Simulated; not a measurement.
Starting structure for the (100) surface of LaB6 in its 1x1 cell (cut with top plane B, bottom plane 4 B), outermost plane spacing 0.83 Å in the ideal cut.

```
CELL_PARAMETERS angstrom
      4.15509     0.00000     0.00000
      0.00000     4.15509     0.00000
      0.00000     0.00000    52.50000
ATOMIC_POSITIONS crystal
  B  0.19980 0.50000 0.15573
  B  0.50000 0.19980 0.15573
  B  0.50000 0.80020 0.15573
  B  0.80020 0.50000 0.15573
  B  0.50000 0.50000 0.17949
  La 0.00000 0.00000 0.19530
  B  0.50000 0.50000 0.21111
  B  0.19980 0.50000 0.23487
  B  0.50000 0.19980 0.23487
  B  0.50000 0.80020 0.23487
  B  0.80020 0.50000 0.23487
  B  0.50000 0.50000 0.25863
  La 0.00000 0.00000 0.27445
  B  0.50000 0.50000 0.29026
  B  0.19980 0.50000 0.31402
  B  0.50000 0.19980 0.31402
  B  0.50000 0.80020 0.31402
  B  0.80020 0.50000 0.31402
  B  0.50000 0.50000 0.33778
  La 0.00000 0.00000 0.35359
  B  0.50000 0.50000 0.36940
  B  0.19980 0.50000 0.39316
  B  0.50000 0.19980 0.39316
  B  0.50000 0.80020 0.39316
  B  0.80020 0.50000 0.39316
  B  0.50000 0.50000 0.41692
  La 0.00000 0.00000 0.43273
  B  0.50000 0.50000 0.44855
  B  0.19980 0.50000 0.47231
  B  0.50000 0.19980 0.47231
  B  0.50000 0.80020 0.47231
  B  0.80020 0.50000 0.47231
  B  0.50000 0.50000 0.49607
  La 0.00000 0.00000 0.51188
  B  0.50000 0.50000 0.52769
  B  0.19980 0.50000 0.55145
  B  0.50000 0.19980 0.55145
  B  0.50000 0.80020 0.55145
  B  0.80020 0.50000 0.55145
  B  0.50000 0.50000 0.57521
  La 0.00000 0.00000 0.59102
  B  0.50000 0.50000 0.60684
  B  0.19980 0.50000 0.63060
  B  0.50000 0.19980 0.63060
  B  0.50000 0.80020 0.63060
  B  0.80020 0.50000 0.63060
  B  0.50000 0.50000 0.65435
  La 0.00000 0.00000 0.67017
  B  0.50000 0.50000 0.68598
  B  0.19980 0.50000 0.70974
  B  0.50000 0.19980 0.70974
  B  0.50000 0.80020 0.70974
  B  0.80020 0.50000 0.70974
  B  0.50000 0.50000 0.73350
  La 0.00000 0.00000 0.74931
  B  0.50000 0.50000 0.76513
  B  0.19980 0.50000 0.78889
  B  0.50000 0.19980 0.78889
  B  0.50000 0.80020 0.78889
  B  0.80020 0.50000 0.78889
  B  0.50000 0.50000 0.81264
  La 0.00000 0.00000 0.82846
  B  0.50000 0.50000 0.84427
```

These are PBE (plane waves to 420 eV, PAW) values and carry that method's errors.

Set-up: 63 atoms, B54La9, 36.1 Å thick at the start; mesh 9x9x1; 0.1 eV smearing; dipole correction on; all atoms relaxed; held to the start's symmetry, so lower structures may exist; no spin, no spin-orbit, no U.

Which atoms move most when this structure relaxes, how far, and what energy is gained?

the energy falls by 0.37 eV. Moves over a fifth of the largest (Å, atoms counted from 1):

```csv
atom,Δx,Δy,Δz
La6,0.00,0.00,-0.34
```

Path of the relaxation:

```json
[
 {"step": "1", "E − E_final (eV)": "0.368", "largest force component (eV/Å)": "1.564"},
 {"step": "2", "E − E_final (eV)": "0.073", "largest force component (eV/Å)": "0.787"},
 {"step": "3", "E − E_final (eV)": "0.010", "largest force component (eV/Å)": "0.297"},
 {"step": "4", "E − E_final (eV)": "0.000", "largest force component (eV/Å)": "0.061"},
 {"step": "5", "E − E_final (eV)": "0.000", "largest force component (eV/Å)": "0.019"}
]
```
